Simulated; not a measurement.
Starting geometry of a relaxation of a model of amorphous Hf24O24, as a machine-learned potential (CHGNet) left it. It is a model cell: composition and starting density were chosen by hand, and all elements were melted together. Formal charges leave 48 electrons over.

```
HfO
1.0
    8.80752     0.00000     0.00000
    0.00000     8.80752     0.00000
    0.00000     0.00000     8.80752
Hf O
24 24
Direct
  0.14759   0.34427   0.24868
  0.95814   0.45609   0.98942
  0.69984   0.24217   0.55925
  0.80652   0.80832   0.06552
  0.07101   0.80876   0.81953
  0.94493   0.97867   0.46412
  0.80345   0.53987   0.31437
  0.32026   0.06307   0.72750
  0.12567   0.05176   0.04387
  0.46109   0.69391   0.78332
  0.67571   0.98726   0.75252
  0.58496   0.85150   0.37969
  0.46068   0.00734   0.03102
  0.07246   0.35392   0.60735
  0.94322   0.16054   0.82137
  0.61207   0.29782   0.86399
  0.26141   0.37198   0.89651
  0.39958   0.32250   0.54963
  0.81416   0.63048   0.65814
  0.79268   0.14996   0.14267
  0.48905   0.44591   0.18311
  0.20434   0.71176   0.12045
  0.23715   0.65935   0.50073
  0.28156   0.03688   0.35722
  0.80041   0.74905   0.43415
  0.59904   0.81177   0.92861
  0.90242   0.34829   0.22228
  0.38827   0.59077   0.99875
  0.32863   0.50509   0.68665
  0.12984   0.83614   0.39724
  0.93335   0.96254   0.20201
  0.76594   0.11023   0.38298
  0.62891   0.65836   0.21140
  0.85864   0.43292   0.52179
  0.36039   0.26251   0.31331
  0.59882   0.41440   0.39110
  0.26761   0.80772   0.69968
  0.63056   0.53325   0.76289
  0.87710   0.66127   0.88746
  0.57070   0.23593   0.10503
  0.05155   0.61484   0.64096
  0.46811   0.71281   0.51836
  0.64983   0.95580   0.17115
  0.96965   0.65054   0.17250
  0.07501   0.17528   0.41460
  0.38487   0.85721   0.21777
  0.29564   0.56223   0.28188
  0.88691   0.86869   0.67230
```

These are PBE, scalar-relativistic without spin-orbit coupling (plane waves to 420 eV, PAW) values and carry that method's errors. Sampling: one k-point at (1/4, 1/4, 1/4); Fermi-Dirac width 0.1 eV; no spin polarisation. One k-point is coarse where levels lie close to the Fermi energy, as here: forces can move by some tenths of an eV/Å on a denser mesh. The cell may change its volume and shape.

Bonds are counted up to Hf-Hf 3.34 Å, Hf-O 2.68 Å, O-O 1.58 Å. Two cations that share two anions don't count as bonded, nor two that share one unless they lie closer than Hf-Hf 3.25 Å.

Task: What does the relaxation do?

Result: The energy falls by 135 meV/atom in 30 steps, and the largest force component goes from 2.63 to 0.021 eV/Å. The calculation finished and met its thresholds. The volume changes by +1.5 %, to 693.2 Å³ (the energy change holds a step of up to some meV/atom where a fresh plane-wave basis is taken at the new cell). Stress components of up to 0.0 GPa stay. Mean coordination at one set of cut-offs (metal atoms count anions alone where O, N, F or Cl are present): Hf 3.83 to 4.08, O 3.83 to 4.08. A later run seeded with moments lost them.

Task: Which 6 atoms move most, and how (Å, apart from the cell's own change and a common shift)?

Result: 
```tsv
atom	dx	dy	dz
O28	0.66	-0.91	-0.35
O46	0.15	0.37	0.65
O38	-0.15	-0.38	-0.62
Hf22	-0.49	0.19	0.42
Hf18	0.19	0.54	-0.10
Hf8	0.51	-0.03	-0.07
```
